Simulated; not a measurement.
Three (110) junctions of the zinc blende or diamond type, all on the lattice of Ge.

Plane-wave PAW runs of the program at 420 eV without spin–orbit coupling: superlattices relaxed at PBE give the line-up of the potential, and HSE06 the edges of the strained bulks, on coarser meshes and at the points of PBE's edges. Conduction edges are the lowest valleys, and lattices are PBE's, which mostly lie over measured ones. Materials are held in the type named, stable or not, and perovskites are cubic and untilted by symmetry.

| junction | valence offset (eV) | conduction offset (eV) |
|---|---|---|
| MgSe less GaAs | -1.64 | +0.80 |
| ZnSe less MgSe | +0.56 | -0.64 |

Q: What does the direct junction give for ZnSe less GaAs, and how well does transitivity hold?

A: Valence -0.97 eV and conduction +0.27 eV. The two steps sum to -1.08 eV for the valence edge, so the direct junction departs by +0.11 eV. The bulk edges cancel in the sum, so the departure lies in the three line-ups (interface dipoles, layer thickness, mesh).
